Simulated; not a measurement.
We look at the reaction energy. Reaction: Bi (R-3m) + Ti (hcp) + 1/2 N2 (gas) + O2 (gas) → TiBiNO2 (Pma2). The sign is products less reactants.

TiBiNO2 (Pma2), 40 atoms in the cell, the relaxed perfect crystal repeated, atoms not moved again; this is a cell from a database of computed structures that this text hasn't matched to a measured one; spin state with PBE: run without spin, k-point mesh 3×3×3 on the run's own vectors.

Bi (R-3m), 2 atoms in the cell, k-point mesh 16×16×16 on the run's own vectors. Conventional cell: a = b = 4.5795 Å, c = 12.1908 Å, α = β = 90.00°, γ = 120.00°.

Ti (hcp, P6₃/mmc), 2 atoms in the cell; spin state with PBE: run without spin, k-point mesh 24×24×14 on the run's own vectors. Conventional cell: a = 2.9399 Å, b = 2.9399 Å, c = 4.6538 Å, α = 90.00°, β = 90.00°, γ = 120.00°.

An isolated N2 molecule (singlet) in a box of 11 × 11 × 13 Å.

An isolated O2 molecule (triplet) in a box of 11 × 11 × 13 Å.

Computed with an electronic-structure code (plane waves, PAW), the program's default PAW set, cutoff 420 eV. The structures are at rest with PBE; other levels are single points on them. HSE06 runs on coarser k-point meshes, mended by the PBE difference between the two meshes. Some cells are metallic or hold partly filled levels, where a hybrid on a coarse mesh is less sure. Neutral cells; Fermi-Dirac smearing of at most 0.10 eV in the solids, energies taken to zero width. The lattices are those relaxed with PBE, so at other levels the solids can be strained, which adds to the spread. A dispersion term (D3(BJ), or D4 for r2SCAN) was computed beside these levels and is taken off wherever the name lacks it. Nuclei at rest; no vibrational terms. Cells are local rest points, mostly with their start's symmetry. Spin-orbit coupling is left out.

Q: What is the computed value (PBE)?

A: -7.88 eV, for Bi (R-3m) + Ti (hcp) + 1/2 N2 (gas) + O2 (gas) → TiBiNO2 (Pma2).

Q: What do the other levels give, and how wide is the spread?

A: 
| Level | value (eV) | less PBE |
|---|---|---|
| HSE06 | -8.16 | -0.28 |

The levels shown span 0.28 eV, from HSE06 (-8.16) to PBE (-7.88).

The program is a quantum-chemistry and plane-wave code.
